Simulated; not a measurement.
A periodic cell of Y (hcp) whose third vector is tilted, so that it holds one planar fault; atoms relaxed along the normal.

```
Y
1.0
    3.65298     0.00000     0.00000
    1.82649     6.52088     0.00000
    2.13090    -1.15306    13.83166
Y
10
Direct
  0.48264   0.98263   0.90178
  0.28209   0.32123   0.09822
  0.53723   0.78581   0.11976
  0.77273   0.11931   0.28734
  0.02203   0.58543   0.31758
  0.25895   0.91855   0.48305
  0.50579   0.38531   0.51695
  0.74270   0.71844   0.68242
  0.99201   0.18456   0.71266
  0.22750   0.51805   0.88024
```

k-points: Γ-centred 12×6×3 mesh; occupations: Fermi-Dirac, 0.10 eV; spin polarisation not allowed. Spin-orbit coupling is left out.

Task: By how much is the crystal slipped, and what fault energy does PBE give against the unslipped cell?

Result: On the pyramidal I {10-11} plane the upper crystal moved by 7/12 of 1/3<11-20>, a shift of (2.13, 0.00) Å; the fault energy is 421 mJ/m² at the held height of the stack.
